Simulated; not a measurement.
Partial pair distribution functions of a relaxed model of amorphous alumina (Al42O63), broadened by 0.06 Å; density 3.19 g/cm³. These are PBE, scalar-relativistic without spin-orbit coupling (plane waves to 420 eV, PAW) values and carry that method's errors.

The cell was made by melting and quenching with the CHGNet potential and then relaxed with DFT. O atoms were pushed apart under 1.9 Å during the dynamics, to hinder bonds among them. The hot cell started wider than the set density and was brought back towards it in steps. It is the lowest in DFT energy of 2 quenches. It is a model cell: composition and starting density were chosen by hand, and all elements were melted together. No dispersion term was used. Its density started from a set value of 3.19 and ended at 3.19 g/cm³. The simulated quench (nominally 110 K/ps over its main leg) is rapid and tends to freeze in more defects than a deposited or slowly cooled glass has. Values belong to this one cell and scatter from quench to quench. The volume was free in the relaxation, at fixed shape. Stress components on the final sampling reach 2.0 GPa.

| r (Å) | g Al-O | g Al-Al | g O-O |
|---|---|---|---|
| 1.55 | 0.01 | 0.00 | 0.00 |
| 1.65 | 0.78 | 0.00 | 0.00 |
| 1.75 | 5.74 | 0.00 | 0.00 |
| 1.85 | 7.67 | 0.00 | 0.00 |
| 1.95 | 3.50 | 0.00 | 0.00 |
| 2.05 | 1.08 | 0.00 | 0.00 |
| 2.15 | 0.23 | 0.00 | 0.00 |
| 2.25 | 0.04 | 0.00 | 0.02 |
| 2.35 | 0.16 | 0.00 | 0.26 |
| 2.45 | 0.13 | 0.04 | 0.95 |
| 2.55 | 0.09 | 0.13 | 1.63 |
| 2.65 | 0.18 | 0.53 | 2.54 |
| 2.75 | 0.17 | 1.27 | 2.97 |
| 2.85 | 0.25 | 1.85 | 3.03 |
| 2.95 | 0.44 | 2.20 | 2.73 |
| 3.05 | 0.50 | 2.73 | 1.76 |
| 3.15 | 0.56 | 2.78 | 1.03 |
| 3.25 | 0.65 | 2.26 | 0.81 |
| 3.35 | 0.80 | 1.98 | 0.63 |
| 3.45 | 1.25 | 1.39 | 0.56 |
| 3.55 | 1.45 | 1.06 | 0.47 |
| 3.65 | 1.32 | 0.69 | 0.58 |
| 3.75 | 1.22 | 0.56 | 0.78 |
| 3.85 | 1.14 | 0.41 | 0.63 |
| 3.95 | 1.22 | 0.50 | 0.46 |
| 4.05 | 1.29 | 0.53 | 0.51 |
| 4.15 | 1.52 | 0.67 | 0.68 |
| 4.25 | 1.62 | 0.50 | 0.72 |
| 4.35 | 1.53 | 0.61 | 0.64 |
| 4.45 | 1.42 | 0.99 | 0.76 |
| 4.55 | 1.21 | 0.88 | 0.86 |
| 4.65 | 1.04 | 0.76 | 1.00 |
| 4.75 | 0.94 | 0.91 | 1.18 |
| 4.85 | 0.81 | 1.13 | 1.24 |
| 4.95 | 0.62 | 1.03 | 1.20 |
| 5.05 | 0.57 | 0.97 | 1.52 |
| 5.15 | 0.58 | 1.25 | 1.51 |

Within 2.22 Å each Al has 4.62 O neighbours on average.
